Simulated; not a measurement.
## Mo: Li interstitial (started 1.58 Å from the nearest host atom), start without symmetry

Consider a 12-atom supercell of Mo in the bcc (W type) structure (space group Im-3m, No. 229; a = 3.130 Å) at its relaxed geometry.

Perturbation: a neutral Li interstitial (started 1.58 Å from the nearest host atom), start without symmetry, atoms relaxed at fixed cell.

The values are results of PBEsol (plane waves to 420 eV, PAW, without spin-orbit coupling), not measurements. Settings: 7×7×5 k-points, 0.05 eV Fermi–Dirac smearing.

The largest displacement of a host atom from its site in the perfect cell amounts to 0.38 Å and the final site of the added atom amounts to 6 Mo at 1.94–2.28 Å (octahedral).

In so small a cell the defect repeats every few ångströms: this is an ordered compound, not a dilute defect. The added atom started off the symmetric sites, with no symmetry imposed, and moved to the octahedral site. All final runs are without spin polarisation. The defect cell is not spin-polarised.

The program is an electronic-structure code.
